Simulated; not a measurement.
KSiN (model structure, started from the NaSnP type, P6₃mc, No. 186, 6 atoms in the cell), treated with G0W0@PBEsol (hard PAW, contour deformation, complete-basis limit).

Run with largest k mesh 9×9×2 (not extrapolated in the mesh).

Cell (relaxed with PBEsol):

```
KNSi
1.0
    2.97596     0.00000     0.00000
   -1.48798     2.57726     0.00000
    0.00000     0.00000    11.55335
K Si N
2 2 2
Direct
  0.33333   0.66667   0.27635
  0.66667   0.33333   0.77635
  0.00000   0.00000   0.02246
  0.00000   0.00000   0.52246
  0.33333   0.66667   0.59200
  0.66667   0.33333   0.09200
```

Give the computed band gap.


- band gap = 2.32 eV (indirect)

Note: the correction to the complete basis was taken at k points off the band edges; the relaxation could raise the start's symmetry but not lower it, so the cell can be a saddle point; the gap holds a correction of +0.02 eV to the complete basis, taken at k points off the band edges; the gap is lowered by 0.04 eV for band edges off the mesh, as the parent functional finds them.

The computed numbers hold no vibrational or temperature effects.

The result took very roughly 3 core-hours.

A model structure was made by putting elements into a prototype or built by hand; it is no filed structure, need not be a known phase, and can be a saddle point held by its symmetry.
